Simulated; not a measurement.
# CrO3 (space group Pm, No. 6; non-magnetic; a cell from a computed database, its experimental status unchecked; made of chains)

```cif
data_Cr2O6
_chemical_formula_sum 'Cr2 O6'
_space_group_name_H-M_alt 'P 1'
_space_group_IT_number 1
_cell_length_a 4.91636
_cell_length_b 5.72543
_cell_length_c 5.16154
_cell_angle_alpha 90.000
_cell_angle_beta 117.988
_cell_angle_gamma 90.000
loop_
_space_group_symop_operation_xyz
  'x, y, z'
loop_
_atom_site_label
_atom_site_type_symbol
_atom_site_fract_x
_atom_site_fract_y
_atom_site_fract_z
_atom_site_occupancy
Cr1 Cr 0.41734 0.50000 0.81655 1
Cr2 Cr 0.59761 0.00000 0.18361 1
O1 O 0.28691 0.00000 0.19894 1
O2 O 0.87367 0.00000 0.50372 1
O3 O 0.37923 0.50000 0.49683 1
O4 O 0.09099 0.50000 0.79997 1
O5 O 0.61812 0.75002 0.00020 1
O6 O 0.61812 0.24998 0.00020 1
```

Method: PBEsol+U (U_eff on d states: Cr 3.70 eV) (plane waves to 420 eV, PAW, no SOC). k-mesh 8×6×7 (Γ-centred); smearing 0.05 eV (Fermi–Dirac).

The volume per atom comes out as 16.04 Å³. The density comes out as 2.59 g/cm³ and the band gap comes out as 2.24 eV, indirect, E → k = (-1/2, 0, 0.286) in the run's primitive reciprocal basis. The total energy is -1256.509 eV/atom (σ→0; compares only within this code and set-up).

No phonon test of stability was made. Seeded moments were not kept for the base. All final runs are without spin polarisation. The U values are a database's picks, fitted on other projectors than the ortho-atomic ones used here.

The program is a code for electronic structure.
